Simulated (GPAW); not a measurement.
**Several settings converged on a (110) slab of CsCl (cut from a parent of space group no. 221; 4 atoms in the cell)**

```xyz
4
Lattice="4.1406 0.0000 0.0000 0.0000 5.8557 0.0000 0.0000 0.0000 16.9278" Properties=species:S:1:pos:R:3 pbc="T T T"
Cs     0.0000     1.4639     7.0000
Cl     2.0703     4.3918     7.0000
Cs     0.0000     4.3918     9.9278
Cl     2.0703     1.4639     9.9278
```

Base method: PBE, GPAW PAW datasets PBE (gpaw-data 1.0.1) (plane waves; GPAW 25.7.0).

Base settings: mode = pw; ecut = 600 eV; xc = PBE; kpts = 3 2 1; mesh shift (steps) = 0 0 0; occupations.name = fermi-dirac; occupations.width = 0.02 eV; nbands = -10; convergence.forces = 0.001 eV/Å; symmetry.symmorphic = false.

The count of work is k-points × plane waves × bands × iterations; it is no time. 

**The vacuum**

In this ladder: nbands = -6; convergence.bands = -4.

The mesh stays at the base's, so the ladder's end is converged at best in this setting alone.

Only quantities that move along the ladder and can be compared are tabulated; the gap is left out on so coarse a mesh.

| vacuum between outermost atoms (Å) | free energy less the last step's (meV/atom) | largest difference of a force vector from the last step's (eV/Å) | count of work / last |
|---|---|---|---|
| 3.0 | -137.47 | 0.087 | 0.24 |
| 4.0 | -60.24 | 0.128 | 0.27 |
| 5.0 | -18.80 | 0.050 | 0.34 |
| 6.0 | -5.55 | 0.018 | 0.39 |
| 7.0 | -1.70 | 0.009 | 0.38 |
| 8.0 | -0.56 | 0.001 | 0.35 |
| 10.0 | -0.06 | 0.002 | 0.51 |
| 12.0 | -0.01 | 0.002 | 0.59 |
| 14.0 | 0.00 | 0.004 | 0.67 |
| 17.0 | 0.01 | 0.002 | 0.76 |
| 20.0 | 0.00 | 0.002 | 0.90 |
| 30.0 | 0.00 | 0.000 | 1.0 |

At 3.0 Å the gap is about as wide as the spacing of the slab's own two layers, so that step is nearly the bulk crystal and no longer a separate slab.

Smallest vacuum between outermost atoms (Å) that holds the forces within 0.005 eV/Å of the last step, with all finer ones: 8.0, at 0.35 of the last step's count of work; the step before is off by 0.009 eV/Å.

Smallest vacuum between outermost atoms (Å) that holds the free energy within 1 meV/atom of the last step, with all finer ones: 8.0, at 0.35 of the last step's count of work; the step before is off by 1.7 meV/atom.

**The k-point mesh**

Moved along: nbands, convergence.bands.

Only quantities that move along the ladder and can be compared are tabulated.

```tsv
kpts	free energy less the last step's (meV/atom)	largest difference of a force vector from the last step's (eV/Å)	count of work / last
2 1 1	-16.23	0.040	0.047
2 2 1	21.77	0.017	0.087
3 2 1	2.56	0.001	0.11
3 3 1	1.16	0.003	0.077
4 3 1	0.12	0.002	0.14
5 4 1	0.01	0.004	0.22
6 4 1	0.01	0.001	0.26
7 5 1	0.00	0.002	0.25
8 6 1	0.00	0.001	0.45
9 7 1	0.00	0.002	0.48
11 8 1	0.00	0.003	0.60
13 9 1	0.00	0.001	0.82
15 11 1	0.00	0.000	1.0
```

Coarsest kpts that holds the forces within 0.02 eV/Å of the last step, with all finer ones: 2 2 1, at 0.087 of the last step's count of work; the step before is off by 0.040 eV/Å.

Coarsest kpts that holds the free energy within 1 meV/atom of the last step, with all finer ones: 4 3 1, at 0.14 of the last step's count of work; the step before is off by 1.2 meV/atom.

**The plane-wave cutoff**

Moved along: nbands, convergence.bands.

The mesh stays at the base's, so the ladder's end is converged at best in this setting alone.

Only quantities that move along the ladder and can be compared are tabulated; the gap is left out on so coarse a mesh.

| ecut | free energy less the last step's (meV/atom) | count of work / last |
|---|---|---|
| 300 eV | 24.50 | 0.11 |
| 360 eV | 23.96 | 0.15 |
| 420 eV | 17.72 | 0.21 |
| 510 eV | 8.84 | 0.28 |
| 600 eV | 4.81 | 0.47 |
| 720 eV | 2.53 | 0.45 |
| 900 eV | 0.90 | 0.81 |
| 1200 eV | 0.00 | 1.0 |

Coarsest ecut that holds the free energy within 2 meV/atom of the last step, with all finer ones: 900 eV; the step before is off by 2.5 meV/atom.

Two neighbours can agree and both be off: 300 eV and 360 eV differ by 0.54 meV/atom in the free energy, yet lie about 24 meV/atom from the last step.

On the base run: the starting cell has typed, rounded lattice constants, without a prior relaxation at this level. The slab is cut from that crystal, and its faces are unrelaxed. Its lattice was rescaled by up to half a per cent. Spin polarisation is off, which suits this closed-shell ionic salt with as many Cs as Cl in each layer.
